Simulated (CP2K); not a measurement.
CP2K run on CaZrN₂ (R3m, 4 atoms in the cell): self-consistent single point.

Method of the run: LDA (Pade form), GPW, DZVP-MOLOPT-SR-GTH basis, GTH-PADE potentials (GTH_POTENTIALS) in CP2K 2026.2.

The change in words: 1 x 1 x 1 supercell, one N atom moved by 0.02 angstrom along the threefold axis (a + b + c). Reference geometry:
```
CELL_PARAMETERS angstrom
      5.89459     0.00000     0.00000
      4.97220     3.16598     0.00000
      4.97220     1.44862     2.81512
ATOMIC_POSITIONS crystal
  Ca 0.00000 0.00000 0.00000
  Zr 0.50000 0.50000 0.50000
  N  0.23812 0.23812 0.23812
  N  0.76188 0.76188 0.76188
```

Reference input (self-consistent single point, DFT LDA (Pade form), GPW, DZVP-MOLOPT-SR-GTH basis, GTH-PADE potentials (GTH_POTENTIALS)): CUTOFF = 500 Ry; REL_CUTOFF = 50 Ry; SMEAR/METHOD = FERMI_DIRAC; ELECTRONIC_TEMPERATURE = 232.09 K; KPOINTS/SCHEME = MONKHORST-PACK 4 4 4; GAMMA_CENTERED = T; XC_FUNCTIONAL = PADE; Ca/BASIS_SET = DZVP-MOLOPT-SR-GTH-q10; Ca/POTENTIAL = GTH-PADE-q10; Zr/BASIS_SET = DZVP-MOLOPT-SR-GTH-q12; Zr/POTENTIAL = GTH-PADE-q12; N/BASIS_SET = DZVP-MOLOPT-SR-GTH-q5. This run's input differs from it in these lines:

```diff
@@ -73,3 +73,3 @@
       N        3.77158006     1.09882927     0.67033685
-      N       12.06740894     3.51577373     2.14478515
+      N       12.08633653     3.52128818     2.14814922
     &END COORD
```

Output (repeated stretches shortened):

```
 SCF WAVEFUNCTION OPTIMIZATION

  Step     Update method      Time    Convergence         Total energy    Change
     1 NoMix/Diag. 0.20E+00      -     2.28410977      -104.8561129984 -1.05E+02
     2 Broy./Diag. 0.20E+00      -     0.17536229      -102.4623251725  2.39E+00
     3 Broy./Diag. 0.20E+00      -     0.21089422      -103.6490290139 -1.19E+00
     4 Broy./Diag. 0.20E+00      -     0.04065460      -104.3266387608 -6.78E-01
     5 Broy./Diag. 0.20E+00      -     0.04157493      -103.9480547547  3.79E-01
     6 Broy./Diag. 0.20E+00      -     0.00484352      -104.0362150050 -8.82E-02
   [... 7 lines left out ...]
    14 Broy./Diag. 0.20E+00      -     0.00001048      -104.0714428796 -5.85E-05
    15 Broy./Diag. 0.20E+00      -     0.00000116      -104.0714619104 -1.90E-05
    16 Broy./Diag. 0.20E+00      -     0.00000103      -104.0714732770 -1.14E-05
    17 Broy./Diag. 0.20E+00      -     0.00000005      -104.0714748947 -1.62E-06
  *** SCF run converged in    17 steps ***

  Overlap energy of the core charge distribution:               0.00000000000135
  Self energy of the core charge distribution:               -207.53611878614927
  Core Hamiltonian energy:                                     50.21153473372545
  Hartree energy:                                              69.29339732524234
  Exchange-correlation energy:                                -16.04028747202533
  Electronic entropic energy:                                  -0.00000069553183
  Fermi energy:                                                 0.36057660768521

  Total energy:                                              -104.07147489473677
  Total energy (extrapolated to T->0):                       -104.07147454697085

                     Mulliken Population Analysis

   [... lines left out ...]

 STRESS| Analytical stress tensor [bar]
 STRESS|                        x                   y                   z
 STRESS|      x       -5.80770605166E+04  -2.80020368258E+03  -1.70877594276E+03
 STRESS|      y       -2.80020368258E+03  -4.92818927712E+04  -4.97708598827E+02
 STRESS|      z       -1.70877594276E+03  -4.97708598827E+02  -4.87682026957E+04
 STRESS| 1/3 Trace                                            -5.20423853278E+04
```

The run converged in 17 iterations. Against the reference run the free energy hardly moves (within 1 meV/atom), the pressure goes from -5.58 to -5.20 GPa, the largest force goes from 0.120 to 0.098 eV/Å and the gap on the mesh goes from 0.270 to 0.288 eV.

The starting cell comes from a database of computed structures (which also holds hypothetical and non-ambient phases and stackings), without a prior relaxation at this level. Its lattice was rescaled by up to half a per cent. For this run, on top of that: 1 x 1 x 1 supercell, one N atom moved by 0.02 angstrom along the threefold axis. Values carry the incompleteness of an atom-centred basis. With a pressure of about -5 GPa the cell is away from its equilibrium volume at this level.

Cost on one core of a shared machine: roughly 4 min.
